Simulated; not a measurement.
Start from PbTe in the rock salt structure (space group Fm-3m, No. 225; a = 6.5695 Å). Axes: x, y, z lie along the cube axes.

All numbers come from plane-wave PAW DFT at the PBE level (unnamed code 420 eV), no SOC.

Base values:

```
Property               Value
-------------------  -------
Band gap             0.83 eV
Smallest direct gap  0.83 eV
```

Modification: compressive biaxial strain of 0.42 % in the plane normal to [111], as in epitaxy on a mismatched substrate; the out-of-plane cell vector and the atoms relax.

Question: What happens to the band gap and smallest direct gap?

Answer: The band gap decreases by 0.06 eV to 0.77 eV; the smallest direct gap drops by 0.01 eV (0.83 eV → 0.82 eV).

Spin-orbit coupling, missing from the scalar runs, can matter with Pb and Te. Whether these cells are dynamically stable was not tested.
